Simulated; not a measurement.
Cost and result by functional for the adsorption energy of F on monolayer 1H MoS2, one in a 3x3 cell, started at the site 'bridge S-S (span 3.2 Å)', in the program (plane waves, PAW). Single points on the PBE structure, on one kind of machine; costs are rough ratios of the slab run's core time (references not counted) to the cheapest single point. r2SCAN's cost holds its higher cutoff (500 against 420 eV). Differences are taken against r2SCAN for comparison alone: no measured value is at hand, so the table doesn't rank accuracy. The points keep PBE's geometry, so the relaxation of a polaron and the settling of charge on one site are left out.

Model: 28-atom slab, 2x2x1 mesh, Fermi-Dirac 0.01 eV, dipole correction, 1 atoms held, the rest relaxed; no symmetry held; spin-polarised, ending with about 1.0 μB a cell; orders that need a larger cell were not tried, no spin-orbit, no U, no dispersion correction. At the end it is bonded to S. In PBE it is, or lies within 0.03 eV of, the lowest of the starts that converged. These notes are the PBE run's. r2SCAN: The program's check for a lower electronic state was not made. Adsorption energies are against ½ F2(g). A negative adsorption energy means that the adsorbate is more stable on the surface than in its reference.

```tsv
functional	relative cost	adsorption energy (eV)	less r2SCAN (eV)
RPBE	1	-0.34	0.11
r2SCAN	2	-0.45	0.00
PBE (the relaxed run's value)	–	-0.47	-0.02
```

The values span 0.12 eV, while the single points' costs differ by a factor of roughly 2. Differences are of unrounded values.

The program is an electronic-structure code.
